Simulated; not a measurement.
```yaml
crystal:
  lattice:
    - [33.66085, 0.00000, -0.16529]
    - [16.83043, 14.57558, 1.52894]
    - [0.00000, 0.00000, 2.97523]
  atoms:
    - { symbol: Li, position: [0.03693, 0.16508, 0.93543] }
    - { symbol: Li, position: [0.12403, 0.16032, 0.24660] }
    - { symbol: Li, position: [0.99407, 0.99977, 0.96686] }
    - { symbol: Li, position: [0.07694, 0.99936, 0.31378] }
    - { symbol: Li, position: [0.16045, 0.99999, 0.66819] }
    - { symbol: Li, position: [0.95208, 0.16777, 0.58876] }
    - { symbol: Li, position: [0.29998, 0.15656, 0.60647] }
    - { symbol: Li, position: [0.38261, 0.16032, 0.91756] }
    - { symbol: Li, position: [0.24737, 0.99997, 0.91620] }
    - { symbol: Li, position: [0.33609, 0.99697, 0.11982] }
    - { symbol: Li, position: [0.42467, 0.99394, 0.35827] }
    - { symbol: Li, position: [0.21074, 0.16115, 0.42432] }
    - { symbol: Li, position: [0.12805, 0.49027, 0.24798] }
    - { symbol: Li, position: [0.21042, 0.49076, 0.63309] }
    - { symbol: Li, position: [0.08631, 0.32294, 0.83669] }
    - { symbol: Li, position: [0.17462, 0.32154, 0.83826] }
    - { symbol: Li, position: [0.25755, 0.32270, 0.15134] }
    - { symbol: Li, position: [0.04331, 0.49692, 0.74491] }
    - { symbol: Li, position: [0.54371, 0.17292, 0.57655] }
    - { symbol: Li, position: [0.62491, 0.17424, 0.96176] }
    - { symbol: Li, position: [0.50737, 0.99869, 0.68432] }
    - { symbol: Li, position: [0.58916, 0.00223, 0.01056] }
    - { symbol: Li, position: [0.66931, 0.00472, 0.38559] }
    - { symbol: Li, position: [0.46389, 0.16647, 0.23334] }
    - { symbol: Li, position: [0.36976, 0.50547, 0.28413] }
    - { symbol: Li, position: [0.45089, 0.51056, 0.59020] }
    - { symbol: Li, position: [0.33854, 0.32786, 0.45996] }
    - { symbol: Li, position: [0.41781, 0.33631, 0.77738] }
    - { symbol: Li, position: [0.49786, 0.34275, 0.10903] }
    - { symbol: Li, position: [0.29052, 0.49694, 0.96710] }
    - { symbol: Li, position: [0.20137, 0.83402, 0.05842] }
    - { symbol: Li, position: [0.28370, 0.83928, 0.38389] }
    - { symbol: Li, position: [0.16457, 0.66069, 0.16581] }
    - { symbol: Li, position: [0.24446, 0.66681, 0.51498] }
    - { symbol: Li, position: [0.32598, 0.67270, 0.82485] }
    - { symbol: Li, position: [0.11901, 0.83163, 0.73156] }
    - { symbol: Li, position: [0.78938, 0.16827, 0.77152] }
    - { symbol: Li, position: [0.86832, 0.17137, 0.19813] }
    - { symbol: Li, position: [0.75111, 0.00171, 0.78916] }
    - { symbol: Li, position: [0.83262, 0.00059, 0.17253] }
    - { symbol: Li, position: [0.91385, 0.99980, 0.55529] }
    - { symbol: Li, position: [0.70796, 0.16897, 0.39068] }
    - { symbol: Li, position: [0.62202, 0.51041, 0.90571] }
    - { symbol: Li, position: [0.70754, 0.50725, 0.21257] }
    - { symbol: Li, position: [0.58036, 0.34300, 0.49437] }
    - { symbol: Li, position: [0.66506, 0.33642, 0.99750] }
    - { symbol: Li, position: [0.74419, 0.34126, 0.49218] }
    - { symbol: Li, position: [0.53376, 0.51175, 0.90417] }
    - { symbol: Li, position: [0.46087, 0.83328, 0.82480] }
    - { symbol: Li, position: [0.54768, 0.83320, 0.06957] }
    - { symbol: Li, position: [0.40840, 0.67676, 0.13567] }
    - { symbol: Li, position: [0.49759, 0.67215, 0.31810] }
    - { symbol: Li, position: [0.58435, 0.67290, 0.49477] }
    - { symbol: Li, position: [0.37216, 0.83638, 0.62195] }
    - { symbol: Li, position: [0.88047, 0.49431, 0.86662] }
    - { symbol: Li, position: [0.96412, 0.49225, 0.24966] }
    - { symbol: Li, position: [0.82810, 0.33880, 0.87268] }
    - { symbol: Li, position: [0.91428, 0.33215, 0.21452] }
    - { symbol: Li, position: [0.00089, 0.32616, 0.52652] }
    - { symbol: Li, position: [0.79409, 0.50124, 0.52657] }
    - { symbol: Li, position: [0.71389, 0.83373, 0.76941] }
    - { symbol: Li, position: [0.79426, 0.83362, 0.18382] }
    - { symbol: Li, position: [0.67131, 0.66865, 0.80191] }
    - { symbol: Li, position: [0.75659, 0.66515, 0.14689] }
    - { symbol: Li, position: [0.83996, 0.66204, 0.54300] }
    - { symbol: Li, position: [0.63138, 0.83387, 0.40434] }
    - { symbol: Li, position: [0.95716, 0.83166, 0.95256] }
    - { symbol: Li, position: [0.03895, 0.82876, 0.35697] }
    - { symbol: Li, position: [0.91891, 0.66519, 0.96993] }
    - { symbol: Li, position: [0.00041, 0.66434, 0.35136] }
    - { symbol: Li, position: [0.08342, 0.65917, 0.78079] }
    - { symbol: Li, position: [0.87559, 0.83283, 0.56785] }
```

Relaxed with PBE.

**Question.** Which line defects does this cell hold, and where do they run?

**Answer.** Li (bcc), 1/2<111> screw dipole: two lines along the third cell vector, Burgers vector (0.00, 0.00, -2.98) Å and its opposite, glide plane {110}, near (x, y) = (28, 6) Å and (10, 6) Å.
